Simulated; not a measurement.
Structures of equal composition on the (0001) surface of 4H silicon carbide (Si plane on top): 2x2 Si adatom at H3; 2x2 Si adatom at T1; 2x2 Si adatom at T4. The slabs share one bottom face, and each structure is named by its start. These are constructed structures in small cells; real faces may alloy, dewet or reconstruct in larger ones, and not all known structures of the face are among them. Slabs of about 10 Å, Fermi-Dirac smearing of 0.025 eV. Bottom of the slabs: H caps. Relaxed from the named starts with such symmetry as they have, on meshes of like density; energies extrapolated to zero smearing; no spin polarisation in any of the three HSE06 runs, so magnetic states of the dangling bonds were not tried at this level; no spin-orbit coupling, no U.

Method: HSE06, at the PBE geometry (plane waves to 420 eV, PAW).

### Question
Put the candidates in order of energy per 1x1 cell, lowest first, for HSE06, at the PBE geometry.

### Answer
2x2 Si adatom at H3 (0.000 eV, gap 1.44 eV on the mesh), 2x2 Si adatom at T4 (0.025 eV, gap 1.21 eV on the mesh), 2x2 Si adatom at T1 (0.740 eV, gap 0.56 eV on the mesh)
